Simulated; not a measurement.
Base system: SnO2 (space group P4_2/nmc, No. 137; a hypothetical phase, not in the database extracts checked).

```xyz
6
Lattice="3.5578 0.0000 0.0000 0.0000 3.5578 0.0000 0.0000 0.0000 5.4027" Properties=species:S:1:pos:R:3 pbc="T T T"
Sn     0.0000     0.0000     0.0000
Sn     1.7789     1.7789     2.7013
O      0.0000     1.7789     0.9834
O      0.0000     1.7789     3.6847
O      1.7789     0.0000     1.7180
O      1.7789     0.0000     4.4193
```

The values are results of PBEsol, PAW, 420 eV (without spin-orbit coupling), not measurements.

One change was made to it. Results:

```csv
quantity,base,after
smallest direct gap,1.04 eV,1.33 eV
width of the top valence band,1.32 eV,1.47 eV
electron mass,"0.17 mₑ along c, 0.14 mₑ across (at Γ)","0.18 mₑ along c, 0.16 mₑ across (at Γ)"
```

### Question
Name the change that was made.
A. pressure 7.5 GPa
B. pressure 3 GPa
C. pressure 0.3 GPa
D. pressure −2 GPa

### Answer
A, pressure 7.5 GPa. For comparison, the electron mass in the other runs: pressure 3 GPa gives 0.17 mₑ along c, 0.15 mₑ across (at Γ); pressure −2 GPa gives 0.16 mₑ along c, 0.14 mₑ across (at Γ); pressure 0.3 GPa gives 0.17 mₑ along c, 0.14 mₑ across (at Γ).

Load acts through the strain it causes; cell and atoms are relaxed under it. Masses are band curvatures over ±0.01 Å⁻¹ around the edge. Whether these cells are dynamically stable was not tested. Competing high-pressure phases were not computed. No dispersion term is included in the PBEsol runs.
